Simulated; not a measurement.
## SnSe2, stacking variants

The reference is SnSe$_{2}$ in the CdI2 type structure (space group P-3m1, No. 164; a = 3.8403 Å, c = 6.0057 Å; layered, stacked along the Cartesian z axis).

Each stacking is fully relaxed; shifts [u, v] are in units of the layer's in-plane vectors (at 120° in hexagonal layers), while a₁, a₂ are such vectors taken at 60°. With a layer's Sn at the origin, its Se atoms facing the next layer sit at (a₁+a₂)/3 in plane, and those on its other side at 2(a₁+a₂)/3.

Level of theory: Kohn–Sham DFT with the PBE-D3(BJ) functional, run with PAW and 420 eV plane waves, scalar-relativistic without spin-orbit coupling.

Candidates:
(a) one layer a cell, next layer shifted by (a₁+a₂)/3, start R-3m
(b) one layer a cell, next layer shifted by 2(a₁+a₂)/3, start R-3m
(c) two layers a cell, second shifted by (a₁+a₂)/3, start P-3m1
(d) two layers a cell, second turned by 180° and shifted by [0, 0], start P6_3/mmc

Base values:

- Volume per atom = 25.57 Å³

Problem. Order them by volume per atom, lowest first.

Solution. (a) one layer a cell, next layer shifted by (a₁+a₂)/3, start R-3m (26.21 Å³), (c) two layers a cell, second shifted by (a₁+a₂)/3, start P-3m1 (27.57 Å³), (b) one layer a cell, next layer shifted by 2(a₁+a₂)/3, start R-3m (28.78 Å³), (d) two layers a cell, second turned by 180° and shifted by [0, 0], start P6_3/mmc (29.10 Å³)

Whether these cells are dynamically stable was not tested.
